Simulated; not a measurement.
The reference is Nb in the bcc (W type) structure (space group Im-3m, No. 229; a = 3.311 Å; relaxed with 0.1 eV smearing). Axes: x, y, z lie along the cube axes.

Method: PBE, PAW, 420 eV (no spin-orbit coupling), earlier PAW set.

Perturbation: tensor shear ε_xy = −2.03 % (engineering shear γ = -0.0406), atoms relaxed at fixed cell.

Problem. Predict the stress tensor and what it implies for the stiffness.

Solution. Stress of the strained cell less that of the base (GPa, compression positive):
```
    0.0     0.6     0.0
    0.6     0.0     0.0
    0.0     0.0     0.3
```

Then −Δσ/γ with γ = 2ε = -0.0406 gives secant stiffness values (nonlinear terms included at this strain): C66 ≈ 15 GPa.

Whether these cells are dynamically stable was not tested. The final runs are not spin-polarised.
